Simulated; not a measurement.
Take SrAs2O6 (space group P-31m, No. 162; a = 4.886 Å, c = 5.428 Å; a cell from a computed database, its experimental status unchecked) as the base. Axes: x lies along a and z along c of the hexagonal cell.

Method: PBEsol (PAW, no SOC), earlier PAW set.

For the base:

* **Shortest interatomic distance**: 1.848 Å

Perturbation: the cell is stretched by 3.71 % along y with no lateral relaxation, atoms relaxed at fixed cell.

Q: Estimate the effect on the energy relative to the base.

A: The energy goes up by 14 meV/atom.

Q: What does the calculation give for the stress after the change?

A: The stress (xx, yy, zz, yz, xz, xy; compression positive) comes out as (-3.61, -9.47, -1.75, 0.00, 0.70, 0.00) GPa.

Q: What happens to the largest internal atomic displacement?

A: The largest internal atomic displacement is 0.019 Å.

Q: What happens to the shortest interatomic distance?

A: The shortest interatomic distance rises by 0.0036 Å (1.848 Å → 1.851 Å).

The cells carry an imposed strain or load. Stability against distortions was not tested.
